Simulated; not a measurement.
Take SnSe2 in the CdI2 type structure (space group P-3m1, No. 164; a = 3.794 Å, c = 5.744 Å; layered, stacked along the Cartesian z axis) as the base.

Calculations: PBEsol-D3(BJ), without spin-orbit coupling.

Base values:

- Pressure = 0.0 GPa
- Band gap = zero

Now apply this change: every lattice vector is shortened by 2.00 %, atoms relaxed at fixed cell.

Task: What does the calculation give for the pressure, energy relative to the base, largest internal atomic displacement and band gap after the change?

Result: The pressure (mean of the normal stresses, compression positive) goes from zero to 3.5 GPa; the energy rises by 15 meV/atom; the largest internal atomic displacement is 0.049 Å; the band gap stays zero.

The mesh was chosen for an insulator and is coarse for the gapless case. The cells carry an imposed strain or load. Whether these cells are dynamically stable was not tested. The final runs are not spin-polarised. Gaps under 0.05 eV, about the width of the smearing, are given as zero. A zero or small gap of SnSe2 can be the functional's error rather than a property of the material.
